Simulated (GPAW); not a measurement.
## Convergence study of the plane-wave cutoff for MgO (I4mm, 2 atoms in the cell)

```
CELL_PARAMETERS angstrom
      0.00000     2.09869     2.09869
      2.09869     0.00000     2.09869
      2.09869     2.09869     0.00000
ATOMIC_POSITIONS crystal
  Mg 0.01191 0.01191 0.98809
  O  0.50000 0.50000 0.50000
```

Level of theory: PBE, GPAW PAW datasets PBE (gpaw-data 1.0.1) (plane waves; GPAW 25.7.0).

Base settings: mode = pw; ecut = 900 eV; xc = PBE; kpts = 4 4 4; mesh shift (steps) = 0 0 0; occupations.name = fermi-dirac; occupations.width = 0.02 eV; nbands = -6; convergence.bands = -4; symmetry.symmorphic = false.

The second cell is the first with its lattice scaled by 0.98.

The mesh stays at the base's, so the ladder's end is converged at best in this setting alone.

Only quantities that move along the ladder and can be compared are tabulated; the gap is left out on so coarse a mesh.

The count of work is k-points × plane waves × bands × iterations; it is no time. 

The starting cell has typed, rounded lattice constants, without a prior relaxation at this level. Its lattice was rescaled by up to half a per cent. One atom was moved a little off its site on purpose.

Steps (ecut): 315 eV; 360 eV; 405 eV; 450 eV; 495 eV; 540 eV; 630 eV; 720 eV; 810 eV; 900 eV; 990 eV; 1080 eV; 1215 eV; 1350 eV; 1575 eV; 1800 eV; 2160 eV.

### Question
What is the coarsest ecut that holds the forces within 0.01 eV/Å of the last step, with all finer ones?

### Answer
450 eV, at 0.090 of the last step's count of work; the step before is off by 0.019 eV/Å.

### Question
What is the coarsest ecut that holds the free energy within 2 meV/atom of the last step, with all finer ones?

### Answer
810 eV, at 0.23 of the last step's count of work; the step before is off by 4.9 meV/atom.

### Question
What is the coarsest ecut that holds the energy of the compressed cell less the first within 2 meV/atom of the last step, with all finer ones?

### Answer
540 eV, at 0.13 of the last step's count of work; the step before is off by 8.8 meV/atom.

| ecut | free energy less the last step's (meV/atom) | energy of the compressed cell less the first (meV/atom) | pressure (GPa) | largest difference of a force vector from the last step's (eV/Å) | count of work / last |
|---|---|---|---|---|---|
| 315 eV | 2987.00 | 75.07 | -132.01 | 0.022 | 0.051 |
| 360 eV | 1688.75 | 34.64 | -86.68 | 0.007 | 0.060 |
| 405 eV | 871.93 | 76.93 | -50.52 | 0.019 | 0.078 |
| 450 eV | 461.82 | 64.83 | -28.01 | 0.009 | 0.090 |
| 495 eV | 233.28 | 52.14 | -13.35 | 0.002 | 0.10 |
| 540 eV | 111.96 | 44.24 | -4.27 | 0.003 | 0.13 |
| 630 eV | 25.47 | 43.69 | 3.67 | 0.002 | 0.15 |
| 720 eV | 4.85 | 43.34 | 6.20 | 0.001 | 0.20 |
| 810 eV | 0.99 | 43.42 | 6.86 | 0.001 | 0.23 |
| 900 eV | 0.59 | 43.37 | 6.96 | 0.002 | 0.29 |
| 990 eV | 0.52 | 43.37 | 6.97 | 0.000 | 0.31 |
| 1080 eV | 0.39 | 43.37 | 6.96 | 0.001 | 0.36 |
| 1215 eV | 0.18 | 43.36 | 6.96 | 0.002 | 0.42 |
| 1350 eV | 0.07 | 43.36 | 6.97 | 0.002 | 0.46 |
| 1575 eV | 0.01 | 43.36 | 6.98 | 0.001 | 0.63 |
| 1800 eV | 0.00 | 43.36 | 6.98 | 0.001 | 0.76 |
| 2160 eV | 0.00 | 43.36 | 6.99 | 0.000 | 1.0 |

The energy difference between the two cells stays within 1 meV/atom of the last step's from 540 eV on, the total only from 810 eV on: much of the error is common to both cells and cancels.

At the lowest cutoff the pressure lies 139 GPa under the last step's, the usual sign of Pulay stress in an incomplete plane-wave basis.
